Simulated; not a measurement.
The parent structure is Mg3Sb2 (space group P-3m1, No. 164; a = 4.551 Å, c = 7.181 Å).

Structures relaxed with Kohn–Sham DFT with the PBEsol functional, run with PAW and 420 eV plane waves, no spin-orbit coupling.

Base:

Simulated powder pattern, Cu Kα, λ = 1.54184 Å (kinematic, ideal powder, no thermal factors, no anomalous dispersion; the 14 strongest lines at most, above 2 %, up to 2θ = 90°):

```json
[
 {"2θ (°)": "22.56", "I/Imax (%)": "33", "hkl": "(100)"},
 {"2θ (°)": "24.80", "I/Imax (%)": "26", "hkl": "(002)"},
 {"2θ (°)": "25.79", "I/Imax (%)": "100", "hkl": "(011)"},
 {"2θ (°)": "33.77", "I/Imax (%)": "53", "hkl": "(012)"},
 {"2θ (°)": "39.61", "I/Imax (%)": "53", "hkl": "(110)"},
 {"2θ (°)": "44.28", "I/Imax (%)": "37", "hkl": "(103)"},
 {"2θ (°)": "47.30", "I/Imax (%)": "27", "hkl": "(112)"},
 {"2θ (°)": "47.87", "I/Imax (%)": "18", "hkl": "(201)"},
 {"2θ (°)": "53.01", "I/Imax (%)": "14", "hkl": "(202)"},
 {"2θ (°)": "60.89", "I/Imax (%)": "14", "hkl": "(023)"},
 {"2θ (°)": "63.82", "I/Imax (%)": "15", "hkl": "(121)"},
 {"2θ (°)": "68.15", "I/Imax (%)": "13", "hkl": "(122)"},
 {"2θ (°)": "71.86", "I/Imax (%)": "8.7", "hkl": "(300)"},
 {"2θ (°)": "75.12", "I/Imax (%)": "15", "hkl": "(213)"}
]
```

One thing is altered: Te takes the place of Sb on all its sites; the structure is relaxed again.

Problem. Predict the new powder pattern.

Solution. 
Simulated powder pattern, Cu Kα, λ = 1.54184 Å (kinematic, ideal powder, no thermal factors, no anomalous dispersion; the 14 strongest lines at most, above 2 %, up to 2θ = 90°):

```tsv
2θ (°)	d (Å)	I/Imax (%)	hkl
20.19	4.398	44	(100)
24.96	3.568	100	(011)
29.28	3.050	27	(002)
35.35	2.539	73	(110)
35.83	2.506	43	(012)
43.76	2.069	22	(201)
46.54	1.952	45	(112)
49.38	1.846	16	(103)
51.21	1.784	15	(202)
57.46	1.604	20	(121)
63.45	1.466	13	(300)
63.76	1.460	15	(122)
71.39	1.321	12	(032)
72.27	1.307	15	(114)
```

The indices refer to each structure's own conventional cell; one index is shown for lines that coincide.

No phonon test of stability was made. As relaxed here, Mg3Te2 is a hypothetical phase, not in the database extracts checked. The final runs are not spin-polarised. Mg3Te2 changed shape or symmetry markedly on relaxing and may have left the parent's structure type.
